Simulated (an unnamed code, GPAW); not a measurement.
A GPAW input for a self-consistent single point of YTi₂Ga₄ (I4/mmm, 7 atoms in the cell) (DFT LDA (Perdew-Wang 92), plane waves, GPAW PAW datasets LDA (gpaw-data 1.0.1)):

```python
from ase import Atoms
from ase.units import GPa
from gpaw import GPAW

atoms = Atoms(['Y', 'Ti', 'Ti', 'Ga', 'Ga', 'Ga', 'Ga'],
              cell=[[-3.392924, 3.392924, 2.740456],
                    [3.392924, -3.392924, 2.740456],
                    [3.392924, 3.392924, -2.740456]],
              scaled_positions=[[0.000000, 0.000000, 0.000000],
                                [0.750000, 0.250000, 0.500000],
                                [0.250000, 0.750000, 0.500000],
                                [0.303490, 0.696510, 0.000000],
                                [0.696510, 0.303490, 0.000000],
                                [0.696510, 0.696510, 0.393020],
                                [0.303490, 0.303490, 0.606980]],
              pbc=True)

calc = GPAW(mode={'name': 'pw', 'ecut': 850},
            xc='LDA',
            kpts=(5, 5, 5),
            occupations={'name': 'methfessel-paxton', 'width': 0.136, 'order': 0},
            nbands=-13,
            convergence={'density': 1e-05},
            symmetry={'symmorphic': False, 'tolerance': 0.0005},
            maxiter=120)

atoms.calc = calc

energy = atoms.get_potential_energy()
print('Energy (eV):', round(energy, 6))
forces = atoms.get_forces()
print('Forces (eV/Ang):')
print(forces.round(5))
stress = atoms.get_stress()
print('Stress (GPa, Voigt):', (stress / GPa).round(4))
```

Problem. Write the same calculation as an input for the unnamed code.

Solution. This is the input that was run; spellings and numerical settings could be chosen otherwise.

Unnamed-code input:
```yaml
# Y(TiGa2)2
crystal:
  lattice:
    - [-3.39292400, 3.39292400, 2.74045600]
    - [3.39292400, -3.39292400, 2.74045600]
    - [3.39292400, 3.39292400, -2.74045600]
  atoms:
    - { symbol: Y, position: [0.00000000, 0.00000000, 0.00000000] }
    - { symbol: Ti, position: [0.75000000, 0.25000000, 0.50000000] }
    - { symbol: Ti, position: [0.25000000, 0.75000000, 0.50000000] }
    - { symbol: Ga, position: [0.30349000, 0.69651000, 0.00000000] }
    - { symbol: Ga, position: [0.69651000, 0.30349000, 0.00000000] }
    - { symbol: Ga, position: [0.69651000, 0.69651000, 0.39302000] }
    - { symbol: Ga, position: [0.30349000, 0.30349000, 0.60698000] }
kpoints:
  mp_grid:
    grid: [5, 5, 5]
hamiltonian:
  xc: lda
  pseudopotentials:
    paw: { folder: ./paw }
    kind: paw
scf:
  occupations:
    method: gaussian
    width: 0.136
output:
  forces: true
  eigenvalues: true
  stress: true
```

Basis, cutoffs, solver keys and any potentials are the target program's own. This input uses DFT, LDA (PW92), plane waves, PAW files made with PBE. LDA parametrisations can differ slightly between programs.

The starting cell comes from a database of computed structures (which also holds hypothetical and non-ambient phases and stackings), without a prior relaxation at this level. Its lattice was rescaled by a random factor within 2.5 % of one.
